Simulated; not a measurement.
## InN: pressure series

The parent structure is InN in the wurtzite structure (space group P6_3mc, No. 186; a = 3.5809 Å, c = 5.7882 Å).

Cell and atoms are relaxed at each pressure.

Levels (PAW, earlier PAW set): PBE (420 eV, no SOC); r2SCAN (500 eV, without spin-orbit coupling); PBE+SOC (420 eV, noncollinear with spin-orbit coupling).

Band gaps by level, all at the geometries relaxed with PBE:

```
case                   PBE   r2SCAN  PBE+SOC
-----------------  -------  -------  -------
base                  zero     zero     zero
pressure 0.9 GPa      zero     zero     zero
pressure 2.1 GPa      zero     zero     zero
pressure 4.5 GPa      zero        –     zero
pressure 9 GPa        zero  0.15 eV     zero
pressure 15 GPa       zero  0.26 eV     zero
pressure 22.5 GPa  0.10 eV  0.38 eV  0.10 eV
pressure 30 GPa    0.19 eV  0.47 eV  0.19 eV
```

Single points use the geometry relaxed with PBE. The mesh was chosen for an insulator and is coarse for the gapless case. The spin-orbit shifts are approximate. Load acts through the strain it causes; cell and atoms are relaxed under it. Whether these cells are dynamically stable was not tested. Tetrahedral semiconductors of this kind turn to denser phases somewhere between about 1 and 50 GPa; those were not computed, so compressed cells here can lie past the real transition. The runs without spin-orbit coupling are not spin-polarised. Gaps under 0.05 eV, about the width of the smearing, are given as zero. A zero or small gap of InN can be the functional's error rather than a property of the material.
